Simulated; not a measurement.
In a bare Be wire along [0001], 31 atoms a period, spin-degenerate bands cross the Fermi level 6 times between Γ and the zone edge.

Method: PBE (plane waves to 420 eV, PAW). Mesh 1×1×18. No spin polarisation. Isolated but for its images some 11 Å away. An idealised model, cut from the bulk lattice. Only distortions within the start's symmetry and period were free.

What are the conductance and the two-terminal resistance of a perfect, endless piece?

Each crossing on the half of the zone with k > 0 has a partner at −k, so it gives one mode in each direction. Counting spin there are 12 modes, each carrying e²/h = 38.74 μS. G = 12 × 38.74 = 464.9 μS and R = 1/G = 2.15 kΩ, whatever the length. Scattering by phonons, roughness and contacts can only raise R.
